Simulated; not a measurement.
Task: Name crystals whose Seebeck coefficient, p-type 1e19 cm⁻³ lies between 520 and 810 μV/K and whose hole conductivity mass lies between 2.9 and 4.5 mₑ, by r2SCAN, rigid bands.

Result: Many crystals can fit; among those computed here:
- KCl (Fm-3m): 545 μV/K, 3.6 mₑ
- LiNbO3 (R3c): 594 μV/K, 3.8 mₑ
- NaCl (Fm-3m): 550 μV/K, 3.1 mₑ
- KSO₂F (P2_1/m): 531 μV/K, 4.1 mₑ
- Rb2S (Fm-3m): 617 μV/K, 4.3 mₑ

Masses are for dilute carriers at 300 K, harmonic means over directions unless an axis is named. Seebeck coefficients are for the stated density at 300 K, with one relaxation time for all states and whether or not that doping can be reached. Spin-orbit coupling is left out.

Formula and space group known from diffraction (Crystallography Open Database), not checked to be the room-temperature form: KSO2F (P2_1/m), Rb2S (Fm-3m).
